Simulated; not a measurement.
**Response to strain in Ta**

The reference is Ta in the bcc (W type) structure (space group Im-3m, No. 229; relaxed with 0.1 eV smearing).

```yaml
crystal:
  lattice:
    - [-1.66030, 1.66030, 1.66030]
    - [1.66030, -1.66030, 1.66030]
    - [1.66030, 1.66030, -1.66030]
  atoms:
    - { symbol: Ta, position: [0.00000, 0.00000, 0.00000] }
```

Cartesian axes are those of the cell as printed.

Strains are applied to the cell and any free atomic positions relax; under biaxial strain the out-of-plane vector relaxes too; under stress the whole cell relaxes.

The values are results of PBE/PAW, no spin-orbit coupling, earlier PAW set, not measurements.

Candidates:
(a) biaxial strain −1.24 %, plane normal [001], relaxed out of plane
(b) uniaxial stress, 2 GPa compression along x
(c) uniaxial strain ε_yy = −2.79 %

Notes on the quantities. energy relative to the base: free energy F.

Order them by energy relative to the base, highest first.

(c) uniaxial strain ε_yy = −2.79 % (+12 meV/atom), (a) biaxial strain −1.24 %, plane normal [001], relaxed out of plane (+4.1 meV/atom), (b) uniaxial stress, 2 GPa compression along x (+1.6 meV/atom)

Beyond what the load breaks, stability against distortions was not tested. All final runs are without spin polarisation.
